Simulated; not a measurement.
```
CELL_PARAMETERS angstrom
      3.05794     0.00000     0.00000
     -1.52897     2.64826     0.00000
      0.00000     0.00000    37.46610
ATOMIC_POSITIONS crystal
  Li 0.00000 0.00000 0.00001
  Li 0.66667 0.33333 0.06668
  Li 0.33333 0.66667 0.13332
  Li 0.00000 0.00000 0.19999
  Li 0.33333 0.66667 0.26667
  Li 0.66667 0.33333 0.33334
  Li 0.33333 0.66667 0.40001
  Li 0.00000 0.00000 0.46665
  Li 0.66667 0.33333 0.53333
  Li 0.00000 0.00000 0.60000
  Li 0.33333 0.66667 0.66667
  Li 0.00000 0.00000 0.73335
  Li 0.66667 0.33333 0.79999
  Li 0.33333 0.66667 0.86666
  Li 0.66667 0.33333 0.93333
```

All values below come from PBE (plane waves to 420 eV, PAW). No spin–orbit coupling. Its k-point mesh 27×27×3, Fermi–Dirac width 0.1 eV.

Which polytype is this, and how does it compare with the cubic form?

Li 15R (hcchc), stacking ACBABCBACABACBC, hexagonality 40 %, space group R-3m (a stacking that need not occur in nature); 0 meV/atom against 3C, layer spacing over a = 0.8168 (ideal 0.8165).
